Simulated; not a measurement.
Functionals compared on the (111) surface of silicon (2x2 Si adatom at T4; a constructed slab, bottom: 4 F on 4 bottom sites), in the program (plane waves, PAW). The structure was relaxed with PBE; the other rows are single points on it. Cutoff 420 eV (500 eV for r2SCAN).

Slab: 37 atoms, 13.0 Å thick at the start with caps and adatoms (thin: gaps and levels are the slab's own); k 3x3x1, smearing 0.01 eV, dipole-corrected; 20 atoms held, the rest relaxed; held to the start's symmetry, so lower structures may exist; no spin, no spin-orbit, no U. These notes are the PBE run's.

```tsv
functional	gap of the slab on its k-mesh (eV)	highest filled level below the top vacuum level (eV)
PBE	0.54	4.77
RPBE	0.58	4.73
r2SCAN	___	___
```

Q: Fill in the missing entries.

A: 
- r2SCAN, gap of the slab on its k-mesh (eV): 0.68
- r2SCAN, highest filled level below the top vacuum level (eV): 4.95

The program is a quantum-chemistry and plane-wave code.
